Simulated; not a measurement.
## Pressure series in GeF4

Start from GeF4 (space group I-43m, No. 217; a = 5.8422 Å).

Cell and atoms are relaxed at each pressure.

Levels (PAW, earlier PAW set): PBE (420 eV, no spin-orbit coupling); PBEsol (420 eV, no spin-orbit coupling).

The base cell above is that of PBE; each level relaxes its own structures.

```
case              band gap, PBE  band gap, PBEsol
----------------  -------------  ----------------
pressure 0.3 GPa        5.59 eV           5.57 eV
pressure 0.7 GPa        5.49 eV           5.46 eV
pressure 1.5 GPa        5.35 eV           5.32 eV
pressure 3 GPa          5.19 eV           5.15 eV
pressure 5 GPa          5.05 eV           5.00 eV
pressure 7.5 GPa        4.92 eV           4.87 eV
pressure 10 GPa         4.81 eV           4.76 eV
```

PBE lies above PBEsol in every row, by 0.02 eV to 0.05 eV. They put the cases in the same order.

Load acts through the strain it causes; cell and atoms are relaxed under it. No phonon test of stability was made. Competing high-pressure phases were not computed. GeF4 is a molecular crystal, and neither level has a dispersion correction: PBE makes the unloaded cell too large and too soft, so the gap's change at low pressure is less certain than the digits suggest.
